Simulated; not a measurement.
# Lu: pressure series

Start from Lu in the hcp (Mg type) structure (space group P6_3/mmc, No. 194; a = 3.504 Å, c = 5.452 Å).

Cell and atoms are relaxed at each pressure.

Level of theory: r2SCAN, PAW, cutoff 500 eV, no spin-orbit coupling.

```json
[
 {"pressure (GPa)": "-1", "volume per atom (Å³/atom)": "29.646"},
 {"pressure (GPa)": "0", "volume per atom (Å³/atom)": "28.992"},
 {"pressure (GPa)": "0.3", "volume per atom (Å³/atom)": "28.810"},
 {"pressure (GPa)": "0.7", "volume per atom (Å³/atom)": "28.573"},
 {"pressure (GPa)": "1.5", "volume per atom (Å³/atom)": "?"},
 {"pressure (GPa)": "3", "volume per atom (Å³/atom)": "27.358"},
 {"pressure (GPa)": "5", "volume per atom (Å³/atom)": "26.463"},
 {"pressure (GPa)": "7.5", "volume per atom (Å³/atom)": "25.495"},
 {"pressure (GPa)": "10", "volume per atom (Å³/atom)": "24.651"}
]
```

Question: Fit the third-order Birch–Murnaghan form P(V) = (3B₀/2)[(V₀/V)^(7/3) − (V₀/V)^(5/3)]·[1 + (3/4)(B₀′ − 4)((V₀/V)^(2/3) − 1)] (squares taken in P) to the rows shown and predict the withheld row.

Answer: Least squares on the printed values gives V₀ = 28.993 Å³/atom, B₀ = 46.9 GPa, B₀′ = 3.4; this predicts 28.126 Å³/atom, and the run gives 28.126 Å³/atom, in agreement.

Load acts through the strain it causes; cell and atoms are relaxed under it. Stability against distortions was not tested. No other phases were tried under pressure.
